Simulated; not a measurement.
# V4GaS8, response to strain

Consider V$_{4}$GaS$_{8}$ (space group F-43m, No. 216; a = 9.508 Å). Axes: x, y, z lie along the cube axes.

Strains are applied to the cell and any free atomic positions relax; under biaxial strain the out-of-plane vector relaxes too.

The values are results of PBEsol (PAW; 420 eV plane waves; without spin-orbit coupling), not measurements.

Candidates:
(a) uniaxial strain ε_xx = −5.93 %
(b) biaxial strain +2.12 %, plane normal [001]
(c) isotropic strain −1.14 %
(d) strain tensor (xx, yy, zz, yz, xz, xy) = (−0.24, −0.94, +2.22, −1.78, +1.21, +2.68) %

Notes on the quantities. energy relative to the base: free energy F.

Task: Order them by energy relative to the base, lowest first.

Result: (c) isotropic strain −1.14 % (+5.7 meV/atom), (b) biaxial strain +2.12 %, plane normal [001] (+6.8 meV/atom), (d) strain tensor (xx, yy, zz, yz, xz, xy) = (−0.24, −0.94, +2.22, −1.78, +1.21, +2.68) % (+17 meV/atom), (a) uniaxial strain ε_xx = −5.93 % (+28 meV/atom)

Without a gap, meshes like the base's 7×7×7 leave anisotropic stresses uncertain by several tenths of a GPa, and small strain energies with them. No phonon test of stability was made. Seeded moments were not kept for the base. All final runs are without spin polarisation. An odd electron count without spin: V4GaS8.
